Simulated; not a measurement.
KTaO3 under a change: strain tensor (xx, yy, zz, yz, xz, xy) = (+0.46, +0.96, −1.82, −0.02, −1.37, +0.72) %

Take KTaO₃ in the cubic perovskite structure (space group Pm-3m, No. 221; a = 3.9893 Å) as the base. Axes: x, y, z lie along the cube axes.

It is then changed as follows: the symmetric strain tensor [0.0046 0.0072 -0.0137; 0.0072 0.0096 -0.0002; -0.0137 -0.0002 -0.0182]; the atoms keep their fractional positions, all inversion centres, where the forces vanish by symmetry (polar shifts and octahedral tilts were not tried).

Calculations: plane-wave PAW DFT at the r2SCAN level (unnamed code 500 eV), no spin-orbit coupling, earlier PAW set. k-mesh 8×8×8 (Γ-centred); smearing 0.05 eV (Fermi–Dirac).

- Volume per atom = 12.64 Å³ (base 12.70 Å³)
- Energy relative to the base (free energy F) = +11 meV/atom
- Pressure (mean of the normal stresses, compression positive) = 1.21 GPa (base 0.01 GPa)
- Band gap = 2.56 eV (base 2.64 eV)
- Gap character = indirect, R → Γ
- Electron mass = 0.42 mₑ along x, 0.30 mₑ along y, 0.71 mₑ along z (at Γ)
- Stress (xx, yy, zz, yz, xz, xy; compression positive) = (-1.28, -3.09, 7.99, 0.04, 2.95, -1.55) GPa

Spin-orbit coupling, missing from the scalar runs, can matter with Ta. Masses are band curvatures over ±0.01 Å⁻¹ around the edge. No phonon test of stability was made. Labels are those of the standard path for the cell's own space group.
